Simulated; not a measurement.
**Several settings converged on a (001) slab of W2C (cut from a parent of space group no. 164; 6 atoms in the cell)**

```xyz
6
Lattice="3.0608 0.0000 0.0000 -1.5304 2.6508 0.0000 0.0000 0.0000 21.0308" Properties=species:S:1:pos:R:3 pbc="T T T"
W      0.0000     1.7672     7.0000
W      1.5304     0.8836     9.3664
C      0.0000     0.0000     8.1832
W      0.0000     1.7672    11.6644
W      1.5304     0.8836    14.0308
C      0.0000     0.0000    12.8476
```

Base method: PBE (plane waves, PAW).

Base settings: basis.ecutwfc = 420 eV; kpoints.mp_grid.grid = 11 11 1; hamiltonian.xc = pbe; hamiltonian.pseudopotentials = {kind: paw} (the program's default PAW files); scf.occupations.method = fermi_dirac; scf.occupations.width = 0.1 eV.

The count of work is k-points × plane waves × bands × iterations; it is no time. 

**The vacuum**

The mesh stays at the base's, so the ladder's end is converged at best in this setting alone.

Only quantities that move along the ladder and can be compared are tabulated.

```csv
vacuum between outermost atoms (Å),free energy less the last step's (meV/atom),largest difference of a force vector from the last step's (eV/Å),count of work / last
3.0,-352.29,2.155,0.24
4.0,-96.30,0.829,0.29
5.0,-12.16,0.128,0.32
6.0,-0.59,0.021,0.35
7.0,0.13,0.005,0.38
8.0,0.07,0.001,0.41
10.0,0.02,0.000,0.46
12.0,0.00,0.000,0.51
14.0,0.00,0.000,0.57
17.0,0.01,0.000,0.65
20.0,0.00,0.000,0.74
25.0,0.00,0.000,0.87
30.0,0.00,0.000,1.0
```

Smallest vacuum between outermost atoms (Å) that holds the forces within 0.01 eV/Å of the last step, with all finer ones: 7.0, at 0.38 of the last step's count of work; the step before is off by 0.021 eV/Å.

Smallest vacuum between outermost atoms (Å) that holds the free energy within 0.5 meV/atom of the last step, with all finer ones: 7.0, at 0.38 of the last step's count of work; the step before is off by 0.59 meV/atom.

**The depth of the slab**

On a (001) slab of W2C (cut from a parent of space group no. 164; 3 atoms in the cell), and deeper slabs.

Surface energy = (E_slab − N e_bulk)/2A, with e_bulk from the bulk crystal on its finest mesh (776 k-points); errors per atom of slab and bulk, whose meshes differ, grow with N.

The mesh stays at the base's, so the ladder's end is converged at best in this setting alone.

Only quantities that move along the ladder and can be compared are tabulated.

| atoms | unrelaxed surface energy (J/m²) | count of work / last |
|---|---|---|
| 3 | 3.099 | 0.062 |
| 6 | 2.924 | 0.18 |
| 9 | 2.973 | 0.28 |
| 12 | 2.947 | 0.51 |
| 15 | 2.956 | 0.73 |
| 18 | 2.952 | 1.0 |

Smallest size that holds the unrelaxed surface energy within 0.1 J/m² of the last step, with all finer ones: 6, at 0.18 of the last step's count of work; the step before is off by 0.15 J/m².

On the base run: the starting cell comes from a database of computed structures (which also holds hypothetical and non-ambient phases and stackings), without a prior relaxation at this level. The slab is cut from that crystal, and its faces are unrelaxed. Its lattice was rescaled by up to half a per cent. Spin polarisation is off.

Keys are those of the program.
